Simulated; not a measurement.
Starting structure for a constructed model of the (111)B surface of zinc-blende ZnS, S-terminated, 2x2 Zn adatom at T4 (bottom of the slab: 2 H on 4 bottom sites).

```yaml
crystal:
  lattice:
    - [7.69839, 0.00000, 0.00000]
    - [-3.84919, 6.66700, 0.00000]
    - [0.00000, 0.00000, 30.00000]
  atoms:
    - { symbol: Zn, position: [0.33333, 0.16667, 0.32702] }
    - { symbol: Zn, position: [0.83333, 0.16667, 0.32702] }
    - { symbol: Zn, position: [0.33333, 0.66667, 0.32702] }
    - { symbol: Zn, position: [0.83333, 0.66667, 0.32702] }
    - { symbol: S, position: [0.16667, 0.33333, 0.35321] }
    - { symbol: S, position: [0.66667, 0.33333, 0.35321] }
    - { symbol: S, position: [0.16667, 0.83333, 0.35321] }
    - { symbol: S, position: [0.66667, 0.83333, 0.35321] }
    - { symbol: Zn, position: [0.16667, 0.33333, 0.43179] }
    - { symbol: Zn, position: [0.66667, 0.33333, 0.43179] }
    - { symbol: Zn, position: [0.16667, 0.83333, 0.43179] }
    - { symbol: Zn, position: [0.66667, 0.83333, 0.43179] }
    - { symbol: S, position: [0.00000, 0.00000, 0.45798] }
    - { symbol: S, position: [0.50000, 0.00000, 0.45798] }
    - { symbol: S, position: [0.00000, 0.50000, 0.45798] }
    - { symbol: S, position: [0.50000, 0.50000, 0.45798] }
    - { symbol: Zn, position: [0.00000, 0.00000, 0.53655] }
    - { symbol: Zn, position: [0.50000, 0.00000, 0.53655] }
    - { symbol: Zn, position: [0.00000, 0.50000, 0.53655] }
    - { symbol: Zn, position: [0.50000, 0.50000, 0.53655] }
    - { symbol: S, position: [0.33333, 0.16667, 0.56274] }
    - { symbol: S, position: [0.83333, 0.16667, 0.56274] }
    - { symbol: S, position: [0.33333, 0.66667, 0.56274] }
    - { symbol: S, position: [0.83333, 0.66667, 0.56274] }
    - { symbol: Zn, position: [0.33333, 0.16667, 0.64131] }
    - { symbol: Zn, position: [0.83333, 0.16667, 0.64131] }
    - { symbol: Zn, position: [0.33333, 0.66667, 0.64131] }
    - { symbol: Zn, position: [0.83333, 0.66667, 0.64131] }
    - { symbol: S, position: [0.16667, 0.33333, 0.66750] }
    - { symbol: S, position: [0.66667, 0.33333, 0.66750] }
    - { symbol: S, position: [0.16667, 0.83333, 0.66750] }
    - { symbol: S, position: [0.66667, 0.83333, 0.66750] }
    - { symbol: H, position: [0.33333, 0.16667, 0.27402] }
    - { symbol: H, position: [0.83333, 0.66667, 0.27402] }
    - { symbol: Zn, position: [0.33333, 0.16667, 0.72598] }
```

Level of theory: PBE (plane waves to 420 eV, PAW).

Slab: 35 atoms, 13.6 Å thick at the start with caps and adatoms (thin: gaps and levels are the slab's own); k 3x3x1, smearing 0.025 eV, dipole-corrected; 8 atoms held, the rest relaxed; symmetry of the start imposed; no spin, no spin-orbit, no U. Held atoms (counted from 1): 9, 10, 11, 12, 13, 14, 15, 16.

### Question
Which atoms move most when this structure relaxes, how far, and what energy is gained?

### Answer
the energy falls by 2.47 eV; 3 S–Zn bonds formed. In PBE it lies 0.07 eV a 1x1 cell over the lowest computed structure of the same composition (2x2 Zn adatom at H3). Moves over a fifth of the largest (Å, atoms counted from 1):

```tsv
atom	Δx	Δy	Δz
Zn35	0.00	0.00	-0.64
Zn2	-0.04	0.02	0.53
Zn3	-0.03	0.02	0.53
Zn25	0.00	0.00	-0.52
Zn4	0.12	-0.07	-0.35
Zn1	0.12	-0.07	-0.35
S21	0.00	0.00	-0.36
S32	0.00	0.00	0.33
H33	0.03	-0.02	-0.29
H34	0.05	-0.03	-0.30
Zn26	0.00	-0.13	0.19
Zn27	0.11	0.07	0.19
Zn28	-0.11	0.07	0.19
```

Path of the relaxation:

```json
[
 {"step": "1", "E − E_final (eV)": "2.466"},
 {"step": "2", "E − E_final (eV)": "1.255"},
 {"step": "3", "E − E_final (eV)": "0.477"},
 {"step": "4", "E − E_final (eV)": "0.071"},
 {"step": "5", "E − E_final (eV)": "0.006"},
 {"step": "6", "E − E_final (eV)": "0.001"},
 {"step": "7", "E − E_final (eV)": "0.000"}
]
```
